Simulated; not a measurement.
Given:

```
YN
1.0
    0.00000     2.46168     2.42817
    2.42817     0.00000     2.42817
    2.42817     2.46168     0.00000
N Y
1 1
Direct
  0.00000   0.00000   0.00000
  0.50000   0.50000   0.50000
```

No spin polarisation.

All numbers come from Kohn–Sham DFT with the PBEsol functional, run with PAW and 420 eV plane waves, scalar-relativistic without spin-orbit coupling, earlier PAW set. k-mesh 12×12×12 (Γ-centred); smearing 0.05 eV (Fermi–Dirac).

### Question
Predict the gap character.

### Answer
Indirect, Γ → X.

### Question
Estimate the band gap.

### Answer
0.07 eV.

The cells carry an imposed strain or load. Stability against distortions was not tested. The cell was made from YN in the rock salt structure (space group Fm-3m, No. 225) by this change: uniaxial strain ε_yy = +1.38 %. A zero or small gap of YN can be the functional's error rather than a property of the material.
